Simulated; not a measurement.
## CaZrN2 (R-3m, No. 166; start mp-1029267)

Calculation: PBE0 form with 20 % exact exchange (plane waves, PAW).

Run with plane-wave cutoff 460 eV, 8×8×8 k mesh, Fermi–Dirac smearing 0.01 eV, scalar-relativistic PAW data made under PBE.

Cell (relaxed with PBEsol):

```cif
data_Ca3N6Zr3
_chemical_formula_sum 'Ca3 Zr3 N6'
_space_group_name_H-M_alt 'R-3m :H'
_space_group_IT_number 166
_space_group_name_Hall '-R 3 2"'
_cell_length_a 3.28592
_cell_length_b 3.28592
_cell_length_c 16.66788
_cell_angle_alpha 90.000
_cell_angle_beta 90.000
_cell_angle_gamma 120.000
loop_
_atom_site_label
_atom_site_type_symbol
_atom_site_symmetry_multiplicity
_atom_site_Wyckoff_symbol
_atom_site_fract_x
_atom_site_fract_y
_atom_site_fract_z
_atom_site_occupancy
Ca1 Ca 3 a 0.00000 0.00000 0.00000 1
Zr1 Zr 3 b 0.00000 0.00000 0.50000 1
N1 N 6 c 0.00000 0.00000 0.23853 1
```
(The calculation used a cell of 4 atoms; values per cell refer to that cell.)

- band gap: 1.69 eV (on the SCF k mesh)
- smallest direct gap on the k points sampled: 2.40 eV
- Γ–Γ gap: 4.15 eV

Note: cell and atoms aren't relaxed at this level (largest force 0.08 eV/Å, pressure 3.0 GPa).

Spin–orbit coupling is not included.

Static lattice: no zero-point or thermal effects.

Cost on a shared machine: about 6 core-minutes (a rough figure).

A start named mp-… is a Materials Project structure, which can be a computed phase never made.
